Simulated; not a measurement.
CsPbCl3, response to strain

Base system: CsPbCl₃ in the cubic perovskite structure (space group Pm-3m, No. 221; a = 5.736 Å). Axes: x, y, z lie along the cube axes.

Strains are applied to the cell and any free atomic positions relax.

The values are results of PBE/PAW, scalar-relativistic without spin-orbit coupling, not measurements.

Candidates:
(a) uniaxial strain ε_yy = +5.30 %
(b) uniaxial strain ε_xx = +2.90 %
(c) strain tensor (xx, yy, zz, yz, xz, xy) = (−0.97, −0.41, −1.55, +0.35, −1.01, −0.22) %

Before the change:

```
Quantity    Value
--------  -------
Band gap  2.21 eV
```

Q: Order them by band gap, highest first.

A: (b) uniaxial strain ε_xx = +2.90 % (2.18 eV), (a) uniaxial strain ε_yy = +5.30 % (2.16 eV), (c) strain tensor (xx, yy, zz, yz, xz, xy) = (−0.97, −0.41, −1.55, +0.35, −1.01, −0.22) % (2.06 eV)

Spin-orbit coupling, missing from the scalar runs, can matter with Pb. Stability against distortions was not tested. Many cubic perovskites are stable only at high temperature; tilts and polar distortions were not tested. This is not the structure that CsPbCl3 has at room temperature and ambient pressure.
